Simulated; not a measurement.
Start of a relaxation of (Cd,Be)Te alloy cell BeCd7Te8 (zinc blende start), prepared with a machine-learned potential:

```
CELL_PARAMETERS angstrom
      0.00000     6.51431     6.51431
      6.51431     0.00000     6.51431
      6.51431     6.51431     0.00000
ATOMIC_POSITIONS crystal
  Cd 0.00756 0.00756 0.99244
  Be 0.00000 0.00000 0.50000
  Cd 0.00756 0.49244 0.99244
  Cd 0.00756 0.49244 0.50756
  Cd 0.49244 0.00756 0.99244
  Cd 0.49244 0.00756 0.50756
  Cd 0.50000 0.50000 0.00000
  Cd 0.49244 0.49244 0.50756
  Te 0.11135 0.11135 0.16596
  Te 0.11135 0.11135 0.61135
  Te 0.12073 0.62642 0.12642
  Te 0.11135 0.66596 0.61135
  Te 0.62642 0.12073 0.12642
  Te 0.66596 0.11135 0.61135
  Te 0.62642 0.62642 0.12642
  Te 0.62642 0.62642 0.62073
```

Level of theory: PBE (plane waves to 420 eV, PAW). No spin–orbit coupling. Its k-point mesh 4×4×4, Fermi–Dirac width 0.01 eV.

Held fixed: nothing of the cell; free forces relaxed under 0.03 eV/Å.

**Question.** What does it relax into, and how much energy is released?

**Answer.** The energy falls by 0.108 eV, and the end has space group F-43m, which the start had and the run cannot lower.

```
CELL_PARAMETERS angstrom
      0.00000     6.50002     6.50002
      6.50002     0.00000     6.50002
      6.50002     6.50002     0.00000
ATOMIC_POSITIONS crystal
  Cd 0.00244 0.00244 0.99756
  Be 0.00000 0.00000 0.50000
  Cd 0.00244 0.49756 0.99756
  Cd 0.00244 0.49756 0.50244
  Cd 0.49756 0.00244 0.99756
  Cd 0.49756 0.00244 0.50244
  Cd 0.50000 0.50000 0.00000
  Cd 0.49756 0.49756 0.50244
  Te 0.11394 0.11394 0.15817
  Te 0.11394 0.11394 0.61394
  Te 0.12450 0.62517 0.12517
  Te 0.11394 0.65817 0.61394
  Te 0.62517 0.12450 0.12517
  Te 0.65817 0.11394 0.61394
  Te 0.62517 0.62517 0.12517
  Te 0.62517 0.62517 0.62450
```
